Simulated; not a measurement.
ZnSe held on (001) GaP takes an in-plane strain of -3.94 % and relaxes by +4.35 % along the normal; a/√2 of the free crystal is 4.054 Å.

Level of theory: PBE (plane waves to 420 eV, PAW). Spin–orbit coupling is left out. Its k-point mesh 8×8×5, Fermi–Dirac width 0.01 eV.

### Question
Find the Poisson ratio that this response implies and the critical thickness by Matthews and Blakeslee for 60° dislocations in a single layer, h = b (1 − ν/4) [ln(h/b) + 1] / [4π f (1 + ν)].

### Answer
ε⊥/ε∥ = −2ν/(1 − ν) gives ν = 0.36 (an average over this finite strain, with about 0.1 % of mesh error in the strains). With b = a/√2 = 4.05 Å and f = 0.0394, iteration ends at h ≈ 11 Å. The formula is an equilibrium bound; grown layers often stay strained beyond it.
